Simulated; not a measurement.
**CoPdO2, response to strain**

Consider CoPdO$_{2}$ (space group R-3m, No. 166; a = 2.862 Å, c = 17.859 Å (hexagonal axes); not spin-polarised; relaxed with 0.1 eV smearing). Axes: x lies along a and z along c of the hexagonal cell.

Strains are applied to the cell and any free atomic positions relax; under biaxial strain the out-of-plane vector relaxes too.

The values are results of PBE (PAW, spin-orbit coupling left out), earlier PAW set, not measurements.

Notes on the quantities. energy relative to the base: free energy F.

| variant | energy relative to the base | shortest interatomic distance | space group |
|---|---|---|---|
| base | 0 meV/atom | 1.912 Å | R-3m (No. 166) |
| biaxial strain +1.00 %, plane normal [001], relaxed out of plane | +2.2 meV/atom | 1.920 Å | R-3m (No. 166) |
| isotropic strain −3.53 % | +88 meV/atom | 1.851 Å | R-3m (No. 166) |
| isotropic strain −3.19 % | +70 meV/atom | 1.857 Å | R-3m (No. 166) |
| isotropic strain −1.51 % | +15 meV/atom | 1.886 Å | R-3m (No. 166) |
| isotropic strain +1.13 % | +7.4 meV/atom | 1.930 Å | R-3m (No. 166) |
| uniaxial strain ε_xx = −4.94 % | +27 meV/atom | 1.879 Å | C2/m (No. 12) |
| uniaxial strain ε_yy = −0.31 % | +0.1 meV/atom | 1.909 Å | C2/m (No. 12) |
| uniaxial strain ε_yy = +0.36 % | +0.1 meV/atom | 1.913 Å | C2/m (No. 12) |
| uniaxial strain ε_zz = +4.15 % | +25 meV/atom | 1.932 Å | R-3m (No. 166) |

No phonon test of stability was made. Seeded moments were not kept for the base. No Hubbard U is applied and the magnetic state is the run's own (CoPdO2 not spin-polarised; CoPdO2 non-magnetic); other magnetic orders, which need larger cells, were not tried and can change the gap. All final runs are without spin polarisation. An odd electron count without spin: CoPdO2.
